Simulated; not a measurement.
Start from Cr in the bcc (W type) structure (space group Im-3m, No. 229; non-magnetic).

```cif
data_Cr
_chemical_formula_sum 'Cr1'
_space_group_name_H-M_alt 'P 1'
_space_group_IT_number 1
_cell_length_a 2.43718
_cell_length_b 2.43718
_cell_length_c 2.43718
_cell_angle_alpha 109.471
_cell_angle_beta 109.471
_cell_angle_gamma 109.471
loop_
_space_group_symop_operation_xyz
  'x, y, z'
loop_
_atom_site_label
_atom_site_type_symbol
_atom_site_fract_x
_atom_site_fract_y
_atom_site_fract_z
_atom_site_occupancy
Cr1 Cr 0.00000 0.00000 0.00000 1
```

The other end (x = 1) is Fe in the bcc (W type) structure (space group Im-3m, No. 229; ferromagnetic): 10.82 Å³/atom, gap zero.

The values are results of PBEsol, without spin-orbit coupling, not measurements.

Base values:

| Quantity | Result |
|---|---|
| Magnetic state | non-magnetic |

Perturbation: a fraction x = 0.5 of the Cr sites is given to Fe, ordered in a cell of 4 atoms (starting symmetry Imma) and fully relaxed.

Tabulated Pauling electronegativity and covalent radius: Cr 1.66, 1.39 Å; Fe 1.83, 1.32 Å.

Starting cell:

```
CELL_PARAMETERS angstrom
      0.00000     0.00000    -2.80067
     -2.80067     2.80067     0.00000
      4.20100     1.40033     1.40033
ATOMIC_POSITIONS crystal
  Cr 0.00000 0.00000 0.00000
  Fe 0.50000 0.50000 0.00000
  Fe 0.25000 0.75000 0.50000
  Cr 0.75000 0.25000 0.50000
```

Task: Predict the new deviation of the volume from the linear.

Result: The deviation of the volume from the linear (Vegard-type) interpolation comes out as -0.6 %.

Task: What happens to the mixing energy?

Result: The mixing energy amounts to +0.13 eV/atom (to 0.01 eV only: unlike meshes or grids).

Task: What happens to the magnetic state?

Result: The magnetic state becomes ferromagnetic (base: non-magnetic).

Other magnetic orders, which the real material may have, were not ruled out. Each cell is one ordered arrangement of few atoms, which overstates ordering effects compared with a random alloy. Stability against distortions was not tested. Seeded moments were not kept for the base. Spin-polarised in the final run: CrFe and Fe; the other runs are not. Real Cr is antiferromagnetic at low temperature and ambient pressure, an order that this cell doesn't hold.
